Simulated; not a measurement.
# MgO, response to strain

Take MgO in the rock salt structure (space group Fm-3m, No. 225; a = 4.254 Å) as the base. Axes: x, y, z lie along the cube axes.

Strains are applied to the cell and any free atomic positions relax; under biaxial strain the out-of-plane vector relaxes too.

All numbers come from PBE, no spin-orbit coupling, earlier PAW set.

Notes on the quantities. pressure: mean of the normal stresses, compression positive.

| change | volume per atom | band gap | pressure |
|---|---|---|---|
| base | 9.63 Å³ | 4.46 eV | 0.00 GPa |
| biaxial strain −1.33 %, plane normal [001], relaxed out of plane | [?] | 4.59 eV | [?] |
| biaxial strain +1.16 %, plane normal [110], relaxed out of plane | 9.81 Å³ | 4.23 eV | -2.66 GPa |
| isotropic strain −3.52 % | 8.64 Å³ | 5.54 eV | 19.99 GPa |
| tensor shear ε_xz = +1.38 % | 9.62 Å³ | 4.35 eV | 0.04 GPa |

Q: What belongs in the blanks?

A: 
- biaxial strain −1.33 %, plane normal [001], relaxed out of plane, volume per atom: 9.46 Å³
- biaxial strain −1.33 %, plane normal [001], relaxed out of plane, pressure: 2.86 GPa

A biaxial case was relaxed in a doubled cell and then solved in the primitive one. Whether these cells are dynamically stable was not tested.
